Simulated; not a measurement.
MgSe (F-43m, No. 216, 2 atoms in the cell; start mp-13031; a measured phase of this formula has another space group): lattice parameter a by level of theory

No measured value is used here.

**Question.** Put these levels in order of the lattice parameter a that they give for MgSe (F-43m, No. 216, 2 atoms in the cell; start mp-13031; a measured phase of this formula has another space group), smallest first: LDA, PBE-D3(BJ), PBEsol.

**Answer.** LDA (5.871 Å), PBE-D3(BJ) (5.913 Å), PBEsol (5.937 Å)

PBE-D3(BJ): the relaxation could not lower the start's symmetry, so the cell can be a saddle point above a distorted one. The program's density-functional and Hartree–Fock values are scalar-relativistic unless marked +SOC, with PAW data made under PBE.

A start named mp-… is a Materials Project structure, which need not be a measured phase.
